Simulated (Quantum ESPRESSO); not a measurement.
Worked example: self-consistent single point of MgGeN₂ (Pna2_1, 16 atoms in the cell) in Quantum ESPRESSO.

Computed with PBE-D3(BJ), PseudoDojo standard norm-conserving (PBE) pseudopotentials (plane waves; Quantum ESPRESSO).

```
MgGeN2
1.0
    5.63412     0.00000     0.00000
    0.00000     6.76887     0.00000
    0.00000     0.00000     5.29966
Mg Ge N
4 4 8
Direct
  0.58530   0.87704   0.99968
  0.41470   0.12296   0.49968
  0.91470   0.37704   0.49968
  0.08530   0.62296   0.99968
  0.07348   0.12582   0.00758
  0.92652   0.87418   0.50758
  0.42652   0.62582   0.50758
  0.57348   0.37418   0.00758
  0.60069   0.85614   0.40564
  0.39931   0.14386   0.90564
  0.89931   0.35614   0.90564
  0.10069   0.64386   0.40564
  0.55972   0.39326   0.36710
  0.44028   0.60674   0.86710
  0.94028   0.89326   0.86710
  0.05972   0.10674   0.36710
```

Reference input (self-consistent single point, DFT, PBE, plane waves, PseudoDojo standard norm-conserving (PBE) pseudopotentials): ecutwfc = 85 Ry; occupations = fixed; potentials = {Mg: Mg.upf, Ge: Ge.upf, N: N.upf}; K_POINTS = automatic 3 3 3 0 0 0; nbnd = 72; conv_thr = 1e-10 Ry; mixing_beta = 0.4. This run's input differs from it in these lines:

```diff
@@ -16,2 +16,5 @@
    nbnd = 72,
+   vdw_corr = 'grimme-d3',
+   dftd3_version = 4,
+   dftd3_threebody = .false.,
 /
```

The program printed (abridged):

```
     Self-consistent Calculation

     iteration #  1     ecut=    85.00 Ry     beta= 0.40

---- Real-time Memory Report at c_bands before calling an iterative solver
           349 MiB given to the printing process from OS
           297 MiB allocation reported by mallinfo(arena+hblkhd)
------------------

     total energy              =   -1355.53573166 Ry
     estimated scf accuracy    <       4.53308812 Ry

     iteration #  2     ecut=    85.00 Ry     beta= 0.40

---- Real-time Memory Report at c_bands before calling an iterative solver
           408 MiB given to the printing process from OS
   [... lines left out ...]

---- Real-time Memory Report at c_bands before calling an iterative solver
           486 MiB given to the printing process from OS
           381 MiB allocation reported by mallinfo(arena+hblkhd)
------------------

     total energy              =   -1356.66462680 Ry
     estimated scf accuracy    <          1.9E-10 Ry

     iteration # 14     ecut=    85.00 Ry     beta= 0.40

---- Real-time Memory Report at c_bands before calling an iterative solver
           486 MiB given to the printing process from OS
           381 MiB allocation reported by mallinfo(arena+hblkhd)
------------------
     End of self-consistent calculation

     highest occupied, lowest unoccupied level (ev):     7.8486   10.1594

!    total energy              =   -1356.66462680 Ry
     estimated scf accuracy    <          5.3E-11 Ry

     DFT-D3 Dispersion         =      -0.29070995 Ry

     convergence has been achieved in  14 iterations

     Forces acting on atoms (cartesian axes, Ry/au):

     atom    1 type  1   force =     0.00121005   -0.00172692    0.00094160
     atom    2 type  1   force =    -0.00121005    0.00172692    0.00094160
     atom    3 type  1   force =    -0.00121005   -0.00172692    0.00094160
     atom    4 type  1   force =     0.00121005    0.00172692    0.00094160
     atom    5 type  2   force =    -0.00129409   -0.00144731    0.00022961
     atom    6 type  2   force =     0.00129409    0.00144731    0.00022961
   [... lines left out ...]
     Total force =     0.012866     Total SCF correction =     0.000005
   [... lines left out ...]

     DFT-D3 dispersion Force =     0.000331

          total   stress  (Ry/bohr**3)                   (kbar)     P=      -91.40
  -0.00062251   0.00000000   0.00000000          -91.57        0.00        0.00
   0.00000000  -0.00063959   0.00000000            0.00      -94.09        0.00
   0.00000000   0.00000000  -0.00060193            0.00        0.00      -88.55

   JOB DONE.
```

The run converged in 14 iterations. Against the reference run the pressure goes from -5.91 to -9.14 GPa, the largest force stays at 0.112 eV/Å and the gap on the mesh stays at 2.311 eV.

The starting cell comes from a database of computed structures (which also holds hypothetical and non-ambient phases and stackings), without a prior relaxation at this level. Its lattice was rescaled by a random factor within 2.5 % of one. With a pressure of about -9 GPa the cell is away from its equilibrium volume at this level.

Cost on one core of a shared machine: roughly 3 min.
